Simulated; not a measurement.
Defect migration in rock-salt CaO: interstitial F, charge state -1. All values below come from PBE, PAW (plane waves to 420 eV).

Settings: 64 host sites, the relaxed PBE lattice, the Γ point alone, smearing 0.01 eV, spin-restricted, no image-charge correction. Static, classical nuclei. The charge state is imposed; whether it is stable for some Fermi level was not computed. Sites that were not tried may lie lower.

Barriers: single points on a 2×2×2 k-point mesh shifted by half a step at the bands' geometries (they differ from the bands' own by up to 0.08 eV, and are uncertain by about as much).

Relaxed starting cell (atoms counted from 1):

```xyz
65
Lattice="9.6625 0.0000 0.0000 0.0000 9.6625 0.0000 0.0000 0.0000 9.6625" Properties=species:S:1:pos:R:3 pbc="T T T"
Ca    -0.0352    -0.0304    -0.0271
Ca    -0.0215    -0.0163     4.8449
Ca    -0.0222     4.8418    -0.0139
Ca    -0.0035     4.8352     4.8383
Ca     4.8371    -0.0174    -0.0137
Ca     4.8311     0.0012     4.8380
Ca     4.8317     4.8357     0.0030
Ca     4.8245     4.8297     4.8323
O      2.6130    -0.2056    -0.2004
O      2.4173    -0.0074     4.8219
O      2.4173     4.8168    -0.0044
O      2.4117     4.8641     4.8674
O      7.2542    -0.0084    -0.0050
O      7.2088    -0.0037     4.8664
O      7.2083     4.8633    -0.0003
O      7.2369     4.8340     4.8371
Ca    -0.0353     2.4414     2.4450
Ca    -0.0221     2.4313     7.2375
Ca    -0.0219     7.2328     2.4345
Ca    -0.0035     7.2410     7.2440
Ca     4.8349     2.4310     2.4345
Ca     4.8315     2.4123     7.2427
Ca     4.8307     7.2398     2.4155
Ca     4.8248     7.2479     7.2504
O      2.6077     2.6171     2.6215
O      2.4171     2.4221     7.2622
O      2.4163     7.2584     2.4260
O      2.4121     7.2123     7.2160
O      7.2514     2.4202     2.4254
O      7.2082     2.4177     7.2163
O      7.2079     7.2122     2.4212
O      7.2375     7.2421     7.2455
Ca     2.4396    -0.0316     2.4502
Ca     2.4261    -0.0169     7.2377
Ca     2.4253     4.8423     2.4342
Ca     2.4081     4.8363     7.2436
Ca     7.2286    -0.0172     2.4338
Ca     7.2363     0.0010     7.2437
Ca     7.2360     4.8341     2.4157
Ca     7.2418     4.8300     7.2491
O     -0.2065    -0.2014     2.6177
O     -0.0113    -0.0070     7.2615
O     -0.0128     4.8171     2.4255
O     -0.0081     4.8630     7.2170
O      4.8121    -0.0076     2.4253
O      4.8598    -0.0028     7.2156
O      4.8589     4.8625     2.4206
O      4.8294     4.8341     7.2452
Ca     2.4408     2.4458    -0.0287
Ca     2.4255     2.4307     4.8465
Ca     2.4260     7.2333    -0.0138
Ca     2.4079     7.2409     4.8393
Ca     7.2285     2.4307    -0.0142
Ca     7.2366     2.4123     4.8374
Ca     7.2364     7.2407     0.0052
Ca     7.2418     7.2466     4.8326
O     -0.2081     2.6149    -0.1971
O     -0.0128     2.4216     4.8206
O     -0.0119     7.2584    -0.0034
O     -0.0084     7.2130     4.8671
O      4.8116     2.4214    -0.0042
O      4.8589     2.4174     4.8661
O      4.8600     7.2119     0.0014
O      4.8293     7.2422     4.8381
F      1.2064     1.2055     1.2079
```
Cell charge -1.

End state 1 differs by these moves (Å; atoms that move under 0.08 Å are left out):

| atom | element | Δx | Δy | Δz |
|---|---|---|---|---|
| 9 | O | 0.00 | 0.00 | 0.40 |
| 25 | O | -0.19 | -0.20 | -0.22 |
| 26 | O | 0.19 | 0.19 | -0.21 |
| 41 | O | 0.19 | 0.19 | -0.21 |
| 42 | O | -0.20 | -0.19 | -0.22 |
| 57 | O | 0.00 | 0.00 | 0.40 |
| 65 | F | 0.00 | 0.00 | -2.41 |

Q: What is the computed forward and backward barriers to end state 1 (PBE, PAW)?

A: forward 1.18 eV, backward 1.18 eV; at the saddle point atom 65 has neighbours 2 Ca at 2.03; 2 O at 2.32 Å. The check of the saddle point's order was inconclusive, and it lies on a symmetry element of the cell, where a band can be held.
